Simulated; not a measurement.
How far PBE and r2SCAN part for PbTiO3, pressure 18 GPa

The parent structure is PbTiO3 in the cubic perovskite structure (space group Pm-3m, No. 221; a = 3.967 Å).

(Cell as relaxed with PBE.)

Levels (PAW, earlier PAW set): PBE (420 eV, without spin-orbit coupling); r2SCAN (500 eV, without spin-orbit coupling).

Each level relaxes its own structure.

```tsv
base	PBE	r2SCAN
volume per atom	12.48 Å³	12.19 Å³
lattice parameter a	7.496 bohr	7.437 bohr
band gap	1.66 eV	1.93 eV
```

The change: cell and atoms relaxed at a pressure of 18 GPa.

```json
[
 {"quantity": "lowest conduction-band points on the path (energy above the VBM, named in the base's zone; points of equal energy are in no order)", "PBE": "X along ⟨100⟩ 1.54 eV; a point along ⟨100⟩, about 0.7 Å⁻¹ from Γ 1.54 eV; a point along ⟨100⟩, about 0.6 Å⁻¹ from Γ 1.54 eV; a point along ⟨100⟩, about 0.5 Å⁻¹ from Γ 1.54 eV", "r2SCAN": "X along ⟨100⟩ 1.80 eV; a point along ⟨100⟩, about 0.7 Å⁻¹ from Γ 1.80 eV; a point along ⟨100⟩, about 0.6 Å⁻¹ from Γ 1.80 eV; a point along ⟨100⟩, about 0.1 Å⁻¹ from Γ 1.80 eV"},
 {"quantity": "shortest interatomic distance", "PBE": "3.642 bohr", "r2SCAN": "3.622 bohr"},
 {"quantity": "shift of the gap caused by the change", "PBE": "-0.12 eV", "r2SCAN": "-0.12 eV"}
]
```

At both levels the lowest conduction band is nearly flat along ⟨100⟩, so the points listed are not separate valleys; PBE's shortest interatomic distance lies 0.020 bohr above r2SCAN's (0.5 %); the two agree on the shift of the gap caused by the change. Neither level is exact; r2SCAN is the comparison here, not a measurement.

With Pb present, leaving out spin-orbit coupling can change the band edges. Load acts through the strain it causes; cell and atoms are relaxed under it. Whether these cells are dynamically stable was not tested. Competing high-pressure phases were not computed. All final runs are without spin polarisation. Many cubic perovskites are stable only at high temperature; tilts and polar distortions were not tested. This is not the structure that PbTiO3 has at room temperature and ambient pressure.
